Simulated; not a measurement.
Effect of V → Ta on VN

Take VN in the rock salt structure (space group Fm-3m, No. 225; a = 4.1048 Å; ferromagnetic) as the base.

Now apply this change: every V is replaced by Ta; the structure is relaxed again.

The values are results of plane-wave PAW DFT at the r2SCAN level (unnamed code 500 eV), scalar-relativistic without spin-orbit coupling, earlier PAW set, not measurements. Γ-centred 18×18×18 mesh, Fermi–Dirac width 0.05 eV, for the changed cell.

```yaml
lattice_parameter_a: 439.6 pm (base 410.5 pm)
shortest_interatomic_distance: 219.8 pm (base 205.2 pm)
band_gap: zero (base zero)
```

Final structure:

```xyz
2
Lattice="0.0000 2.1980 2.1980 2.1980 0.0000 2.1980 2.1980 2.1980 0.0000" Properties=species:S:1:pos:R:3 pbc="T T T"
N      0.0000     0.0000     0.0000
Ta     2.1980     2.1980     2.1980
```

Other magnetic orders, which the real material may have, were not ruled out. Stability against distortions was not tested. Seeded moments were not kept for the base. Spin-polarised in the final run: base; the other runs are not. This is not the structure that TaN has at room temperature and ambient pressure.
